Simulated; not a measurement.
## BN: response to strain

The parent structure is BN (space group P6_3/mmc, No. 194; layered, stacked along the Cartesian z axis).

```
BN
1.0
    2.50046     0.00000     0.00000
   -1.25023     2.16546     0.00000
    0.00000     0.00000     6.41169
B N
2 2
Direct
  0.66667   0.33333   0.25000
  0.33333   0.66667   0.75000
  0.33333   0.66667   0.25000
  0.66667   0.33333   0.75000
```

Cartesian axes are those of the cell as printed.

Strains are applied to the cell and any free atomic positions relax; under biaxial strain the out-of-plane vector relaxes too.

All numbers come from PBEsol-D3(BJ) (PAW; 420 eV plane waves; no SOC).

| biaxial strain, plane normal [001], relaxed out of plane (%) | out-of-plane strain (%) |
|---|---|
| 0 | 0.00 |
| 0.6 | -0.09 |
| 1.2 | -0.14 |
| 1.8 | ? |
| 2.4 | -0.32 |
| 3 | -0.40 |

Fit ε⊥ = −νε + γε² (strains in %) to the rows shown and predict the withheld row.

Least squares on the printed values gives ν = 0.12 (the biaxial Poisson response) and γ = -0.004 (largest residual 0.01 %). The scatter of the rows is too large to settle the size or sign of γ, so only the nearly linear response is meaningful. The fit predicts -0.23 %, and the run gives -0.22 %, in agreement.

Whether these cells are dynamically stable was not tested.
